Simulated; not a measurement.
Model: Si(111) 1x1 surface, 6 top atoms, 3 bilayers, bottom bilayer H-capped and fixed, every top atom capped by Cl; cell 11.5 x 6.6 Å; about 7 Å thick over the host's atoms, 18 atoms held. The numbers are results of PBE-D3(BJ) (plane waves to 420 eV, PAW), not measurements. k mesh 1 x 2 x 1. Some slab states were started with spin and the others were run without it; the slab with H has an odd number of electrons, and a run without spin would put its energy too high. Slab thickness, cell and mesh are as stated and are not converged limits. Energies are static: no zero-point or thermal part. Each state was relaxed from one prepared geometry.

One H a cell is brought to Si(111):Cl. Relaxed result near the molecule:

```csv
atom,x (Å),y (Å),z (Å)
Si(17),5.683,3.382,9.505
Si(18),5.718,1.153,8.754
Cl(31),5.488,3.335,11.572
Si(32),7.667,0.739,9.968
Si(33),9.652,3.383,9.504
Si(34),9.616,1.153,8.755
Si(35),7.667,4.388,8.769
Cl(46),7.664,-0.664,11.497
Cl(47),9.845,3.336,11.571
H(d0),7.667,2.002,10.773
```

Q: What is the energy change on arrival against the free H and the slab before, and how much of it is dispersion?

A: -0.67 eV (negative: bound); the D3 term gives -0.17 eV of it, the free H being spin-polarised. Bonds to the surface: Si(32)-H(d0) 1.50 Å. The H has broken the back bond between Si(32) and Si(35), so the energy is that of this reaction and not of H resting on an intact surface.
